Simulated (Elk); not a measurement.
## Input and output of a self-consistent single point for NbAu₂ (P1, 3 atoms in the cell) (Elk)

Method: Elk with PBEsol, all-electron FP-LAPW, Elk's shipped species files, APW+lo basis with extra local orbitals.

This input was run:

```
tasks
  0

xctype
  22

rgkmax
  8.0

gmaxvr
  14.0

nxlo
  2

lorbcnd
  .true.

rmtscf
  0.85

lmaxi
  3

swidth
  0.00499791

maxscl
  100

avec
    8.8372477264   -0.0000000456    0.0000000000
   -4.4186238237    7.6532810534    0.0000000000
    0.0000000000    0.0000000000    5.1837077325

atoms
  2
  'Nb.in'
  1
  0.0092880000  0.0165670000  -0.0088680000    0.0 0.0 0.0
  'Au.in'
  2
  0.6637940000  0.3210260000  0.4923040000    0.0 0.0 0.0
  0.3269180000  0.6624070000  0.5165640000    0.0 0.0 0.0

ngridk
  5 5 7
```

The program printed (abridged):

```
│ Elk code version 10.2.4 │

All units are atomic (Hartree, Bohr, etc.)

│ Ground-state run starting from atomic densities │

Lattice vectors :
   8.837247726     -0.4560000000E-07   0.000000000
  -4.418623824       7.653281053       0.000000000
   0.000000000       0.000000000       5.183707733

Unit cell volume      :    350.5945798
Brillouin zone volume :   0.7075129730

Muffin-tin inner radius fraction :   0.1000000000E-01

Nuclei treated as point charges

Species :    1 (Nb)
 parameters loaded from : Nb.in
 name : niobium
 nuclear charge    :   -41.00000000
 electronic charge :    41.00000000
 atomic mass :    169357.9703
 muffin-tin radius :    2.210000000
 number of radial points in muffin-tin :    597
 atomic positions (lattice), magnetic fields (Cartesian) :
   1 :   0.00000000  0.00000000  0.00000000    0.00000000  0.00000000  0.00000000

Species :    2 (Au)
 parameters loaded from : Au.in
 name : gold
 nuclear charge    :   -79.00000000
 electronic charge :    79.00000000
 atomic mass :    359048.0559
 muffin-tin radius :    2.380000000
 number of radial points in muffin-tin :    697
 atomic positions (lattice), magnetic fields (Cartesian) :
   1 :   0.65450600  0.30445900  0.50117200    0.00000000  0.00000000  0.00000000
   2 :   0.31763000  0.64584000  0.52543200    0.00000000  0.00000000  0.00000000

Total number of atoms per unit cell :    3

Spin treatment :
 spin-unpolarised

Number of Bravais lattice symmetries :   24
Number of crystal symmetries         :    1
Crystal has no inversion symmetry
Complex Hermitian eigensolver will be used

k-point grid :      5     5     7
k-point offset :    0.000000000       0.000000000       0.000000000
k-point set is reduced with full crystal symmetry group
Total number of k-points :      175

Muffin-tin radius times maximum |G+k| :    8.000000000
 using average radius
Maximum |G+k| for APW functions       :    3.443328551
   [... lines left out ...]
Maximum |G| for potential and density :    14.00000000
 potential will be trimmed for |G| > 2 gkmax
Constant for pseudocharge density :    8
Radial integration step length :    4

G-vector grid sizes :     40    40    24
Number of G-vectors :    16223

Maximum angular momentum used for
 APW functions                      :    8
 outer part of muffin-tin           :    6
 inner part of muffin-tin           :    3

Total nuclear charge    :   -199.0000000
Total core charge       :    124.0000000
Total valence charge    :    75.00000000
Total excess charge     :    0.000000000
Total electronic charge :    199.0000000

Effective Wigner radius, rₛ :   0.7492403717

Number of empty states         :   12
Total number of valence states :   50
Total number of core states    :  124

Conduction state local-orbitals added automatically
Total number of local-orbitals :  283

Exchange-correlation functional :     22     0     0
 PBEsol, Phys. Rev. Lett. 100, 136406 (2008)
 gradient requirement :    1
 generalised gradient approximation (GGA)

Smearing type :    3
 Fermi-Dirac
Smearing width :   0.4997910000E-02
Effective electronic temperature (K) :    1578.215154

Mixing type :    3
 Broyden mixing, J. Phys. A: Math. Gen. 17, L317 (1984)

Kohn-Sham potential initialised from atomic data
│ Self-consistent loop started │
│ Loop number : 1 │
 total energy                :     -41875.4577141
│ Loop number : 2 │
 total energy                :     -41877.2522170
RMS change in Kohn-Sham potential (target) :   0.2468939641     (  0.1000000000E-05)
Absolute change in total energy (target)   :    1.794502963     (  0.1000000000E-03)
│ Loop number : 3 │
 total energy                :     -41882.2790668
RMS change in Kohn-Sham potential (target) :   0.2190620768     (  0.1000000000E-05)
Absolute change in total energy (target)   :    5.475475506     (  0.1000000000E-03)
│ Loop number : 4 │
 total energy                :     -41886.7346985
RMS change in Kohn-Sham potential (target) :   0.1878740741     (  0.1000000000E-05)
Absolute change in total energy (target)   :    5.824500596     (  0.1000000000E-03)
│ Loop number : 5 │
 total energy                :     -41891.1196744
RMS change in Kohn-Sham potential (target) :   0.1425069896     (  0.1000000000E-05)
Absolute change in total energy (target)   :    5.841101023     (  0.1000000000E-03)
   [... lines left out ...]
Absolute change in total energy (target)   :   0.4766478669E-02 (  0.1000000000E-03)
│ Loop number : 15 │
 total energy                :     -41903.8920395
RMS change in Kohn-Sham potential (target) :   0.6702787575E-06 (  0.1000000000E-05)
Absolute change in total energy (target)   :   0.1997488042E-02 (  0.1000000000E-03)
│ Loop number : 16 │
 total energy                :     -41903.8919537
RMS change in Kohn-Sham potential (target) :   0.9219418935E-07 (  0.1000000000E-05)
Absolute change in total energy (target)   :   0.5851988753E-03 (  0.1000000000E-03)
│ Loop number : 17 │
 total energy                :     -41903.8919565
RMS change in Kohn-Sham potential (target) :   0.4094108340E-07 (  0.1000000000E-05)
Absolute change in total energy (target)   :   0.1435126105E-03 (  0.1000000000E-03)
│ Loop number : 18 │
 total energy                :     -41903.8919606
RMS change in Kohn-Sham potential (target) :   0.1636626236E-07 (  0.1000000000E-05)
Absolute change in total energy (target)   :   0.3171205026E-04 (  0.1000000000E-03)
Convergence targets achieved

│ Loop number : 19 │

Energies :
 Fermi                       :     0.451234482869
 sum of eigenvalues          :     -25671.7436391
 electron kinetic            :      47710.3513286
 core electron kinetic       :      45860.1021127
 Coulomb                     :     -88776.7270175
 Coulomb potential           :     -72279.4759668
 nuclear-nuclear             :     -3300.80041876
 electron-nuclear            :     -98672.3772306
 Hartree                     :      13196.4506319
 Madelung                    :     -52636.9890340
 xc potential                :     -1102.61900089
 exchange                    :     -824.276059494
 correlation                 :     -13.2377541120
 electron entropic           :    -0.245871937372E-02
 total energy                :     -41903.8919612

Density of states at Fermi energy :    27.89836770
 (states/Hartree/unit cell)

Estimated indirect band gap :   0.4110451384E-02
 from k-point    120 to k-point     76
Estimated direct band gap   :   0.3282420647E-01
 at k-point    127

Charges :
 core                        :    124.0000000
 valence                     :    75.00000000
 interstitial                :    6.769802307
 muffin-tins (core leakage)
  species :    1 (Nb)
   atom    1                 :    38.01181223     (  0.1771995910E-04)
  species :    2 (Au)
   atom    1                 :    77.10947904     (  0.9366074129E-03)
   atom    2                 :    77.10890642     (  0.9365698850E-03)
 total in muffin-tins        :    192.2301977
 total calculated charge     :    198.9952941
 total charge                :    199.0000000
 error                       :   0.4705859277E-02

│ Self-consistent loop stopped │
```

The run converged in 19 iterations. The count includes the last loop, which Elk runs after its targets are met.

The starting cell comes from a database of computed structures (which also holds hypothetical and non-ambient phases and stackings), without a prior relaxation at this level. Its atoms were displaced at random from the sites of space group no. 191. Spin-orbit coupling is off. Spin polarisation is off. Values depend on the basis (sphere radii, cutoffs, local orbitals), which need not be converged. The log's line on a gap gives a spacing of levels on this mesh, which the program prints for metals too.

Cost on one core of a shared machine: roughly 6 min.
